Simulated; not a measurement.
A structure of fluorite-type NiSi2 (0 0 1) on silicon (0 0 1), Ga on 1 of 2 substrate sites at each interface (film strained to the substrate, faces as cut) off equilibrium:

```
CELL_PARAMETERS angstrom
      7.73575     0.00000    -0.10191
      0.00000     3.86787    -0.05989
      2.81725    -0.14762    27.32844
ATOMIC_POSITIONS crystal
  Si 0.49590 0.90375 0.06290
  Si 0.96490 0.90147 0.06284
  Ga 0.24451 0.04424 0.01889
  Si 0.74710 0.05627 0.01268
  Si 0.69625 0.42147 0.16370
  Si 0.19704 0.42213 0.16189
  Si 0.46688 0.41238 0.11261
  Si 0.95838 0.41027 0.11267
  Si 0.41428 0.93398 0.26268
  Si 0.91543 0.93440 0.26262
  Si 0.18085 0.92893 0.21214
  Si 0.68034 0.92853 0.21327
  Si 0.63449 0.44713 0.36258
  Si 0.13420 0.44596 0.36215
  Si 0.39952 0.44038 0.31259
  Si 0.89999 0.44086 0.31248
  Si 0.35314 0.95925 0.46163
  Si 0.85676 0.95965 0.46246
  Si 0.11944 0.95302 0.41182
  Si 0.61983 0.95429 0.41261
  Ga 0.57456 0.49654 0.56386
  Si 0.07952 0.50456 0.56235
  Si 0.33720 0.46615 0.51103
  Si 0.84837 0.46760 0.51238
  Ni 0.06263 0.73605 0.78378
  Ni 0.55999 0.85713 0.78106
  Ni 0.31661 0.27658 0.68446
  Ni 0.83130 0.30802 0.68575
  Ni 0.00360 0.83790 0.97661
  Ni 0.51289 0.83827 0.97712
  Ni 0.29709 0.33677 0.87788
  Ni 0.79111 0.27306 0.87704
  Si 0.82903 0.80274 0.73467
  Si 0.32372 0.77830 0.73499
  Si 0.06581 0.25539 0.73457
  Si 0.56585 0.32157 0.73302
  Si 0.09202 0.14495 0.63087
  Si 0.58985 0.15931 0.63832
  Si 0.83794 0.77594 0.63984
  Si 0.34485 0.75646 0.63904
  Si 0.77222 0.80733 0.92890
  Si 0.27363 0.83533 0.92824
  Si 0.01981 0.34032 0.93077
  Si 0.52346 0.33948 0.93129
  Si 0.05549 0.27163 0.83323
  Si 0.55595 0.33505 0.83168
  Si 0.79374 0.78196 0.83000
  Si 0.29516 0.82381 0.83164
```

Calculation: PBE (plane waves to 420 eV, PAW). No spin–orbit coupling; the runs are not spin-polarised. Its k-point mesh 4×7×1, Fermi–Dirac width 0.05 eV.

**Question.** What forces act on the atoms (eV/Å, in the order given), and what is the pressure?

**Answer.** 
| atom | Fx | Fy | Fz |
|---|---|---|---|
| Si1 | -0.064 | -0.149 | 0.453 |
| Si2 | 0.114 | -0.133 | 0.417 |
| Ga3 | -0.002 | -0.150 | 0.343 |
| Si4 | -0.038 | 0.211 | 0.468 |
| Si5 | 0.003 | -0.003 | 0.041 |
| Si6 | -0.002 | -0.004 | -0.062 |
| Si7 | -0.085 | -0.040 | 0.002 |
| Si8 | 0.109 | -0.038 | -0.005 |
| Si9 | -0.004 | -0.023 | 0.005 |
| Si10 | 0.023 | -0.023 | -0.003 |
| Si11 | 0.010 | -0.010 | -0.003 |
| Si12 | 0.020 | -0.014 | 0.006 |
| Si13 | 0.018 | 0.000 | 0.003 |
| Si14 | -0.002 | -0.003 | 0.038 |
| Si15 | 0.029 | 0.022 | -0.032 |
| Si16 | -0.001 | 0.014 | -0.027 |
| Si17 | -0.005 | -0.057 | 0.030 |
| Si18 | 0.007 | -0.013 | 0.036 |
| Si19 | 0.016 | 0.051 | -0.062 |
| Si20 | 0.084 | -0.005 | -0.010 |
| Ga21 | 0.047 | -0.127 | 0.102 |
| Si22 | 0.023 | 0.261 | 0.258 |
| Si23 | 0.059 | 0.180 | 0.218 |
| Si24 | -0.164 | 0.167 | 0.222 |
| Ni25 | -0.222 | 0.908 | 0.041 |
| Ni26 | -0.057 | -0.954 | 0.281 |
| Ni27 | 0.344 | -0.104 | 0.469 |
| Ni28 | 0.045 | -0.461 | 0.367 |
| Ni29 | 0.197 | 0.517 | -0.511 |
| Ni30 | -0.286 | 0.408 | -0.486 |
| Ni31 | -0.375 | -0.198 | 0.297 |
| Ni32 | -0.142 | 0.626 | 0.498 |
| Si33 | -0.132 | -0.104 | -0.018 |
| Si34 | -0.225 | 0.112 | -0.308 |
| Si35 | 0.058 | 0.010 | 0.219 |
| Si36 | -0.021 | 0.395 | 0.012 |
| Si37 | 0.107 | -0.190 | -0.309 |
| Si38 | 0.129 | -0.085 | -0.587 |
| Si39 | 0.069 | 0.051 | -0.613 |
| Si40 | -0.146 | 0.066 | -0.597 |
| Si41 | -0.025 | -0.461 | -0.305 |
| Si42 | 0.051 | -0.086 | 0.234 |
| Si43 | 0.215 | -0.211 | -0.185 |
| Si44 | -0.056 | -0.226 | -0.176 |
| Si45 | -0.014 | -0.096 | -0.250 |
| Si46 | -0.179 | 0.090 | -0.258 |
| Si47 | 0.182 | 0.021 | -0.022 |
| Si48 | 0.287 | -0.140 | -0.235 |

Pressure: 0.80 GPa.
